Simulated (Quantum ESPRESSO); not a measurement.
Troubleshooting Quantum ESPRESSO: a failed run on ScPb₃ (P6_3/mmc, 8 atoms in the cell). The aim is a self-consistent single point with DFT, PBEsol, plane waves, PseudoDojo standard norm-conserving (PBESOL) pseudopotentials.

Cell that was meant: a = 6.5755 Å, b = 6.5755 Å, c = 6.0302 Å, α = 90.00°, β = 90.00°, γ = 120.00°.

Part of the input:

```fortran
Pb    0.339580000    0.169790000    0.750000000
K_POINTS {automatic}
3 3 3  0 0 0
CELL_PARAMETERS {bohr}
   1.000000000     0.000000000     0.000000000
  -0.500000000     0.866025404     0.000000000
   0.000000000     0.000000000     0.917083981
```

The program printed (abridged):

```
 %%%%%%%%%%%%%%%%%%%%%%%%%%%%%%%%%%%%%%%%%%%%%%%%%%%%%%%%%%%%%%%%%%%%%%%%%%%%%%
     Error in routine cell_base_init (1):
     lattice parameter specified twice
 %%%%%%%%%%%%%%%%%%%%%%%%%%%%%%%%%%%%%%%%%%%%%%%%%%%%%%%%%%%%%%%%%%%%%%%%%%%%%%

     stopping ...
```

**Question.** Read the log: what does the program object to, and what is the fix?

**Answer.** The fault is the cell or its scale given twice. The input also sets celldm(1) = 12.4258 (bohr) in &SYSTEM, which conflicts with a cell card in bohr. The vectors on the card are in units of that length, so keep celldm(1) and label the card alat. Dropping celldm(1) instead would leave a cell only 1 bohr wide. The program stopped before any SCF iteration.

The sound input it was made from differs as follows (other fixes are possible):
```diff
-CELL_PARAMETERS {bohr}
+CELL_PARAMETERS {alat}
```

With that input, the run converged in 13 iterations: free energy E − TS -14023.7874 eV; Fermi level (on the code's own zero) 11.24 eV; pressure -2.87 GPa; largest force (vector length) 0.071 eV/Å (DFT, PBEsol, plane waves, PseudoDojo standard norm-conserving (PBESOL) pseudopotentials).

On the sound input: the starting cell comes from a database of computed structures (which also holds hypothetical and non-ambient phases and stackings), without a prior relaxation at this level. Without a gap this mesh is coarse (it stands for a supercell whose shortest vector is 18 Å).
